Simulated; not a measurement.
The reference is Ag3Pt in the Cu3Au type structure (space group Pm-3m, No. 221; a = 4.009 Å; relaxed with 0.1 eV smearing). Axes: x, y, z lie along the cube axes.

Perturbation: a pure shear with ε_xy = ε_yx = -0.0052, atoms relaxed at fixed cell.

Levels (PAW): PBEsol (420 eV, scalar-relativistic without spin-orbit coupling); PBEsol+SOC (420 eV, noncollinear with spin-orbit coupling).

The geometry is relaxed with PBEsol.

| Property | Result |
|---|---|
| PBEsol pressure | 0.0 GPa |

With PBEsol+SOC at the same geometry, the pressure goes from zero to -0.2 GPa.

Single points use the geometry relaxed with PBEsol. Differences between runs with and without spin-orbit coupling are approximate. The cells carry an imposed strain or load. Stability against distortions was not tested. The runs without spin-orbit coupling are not spin-polarised.
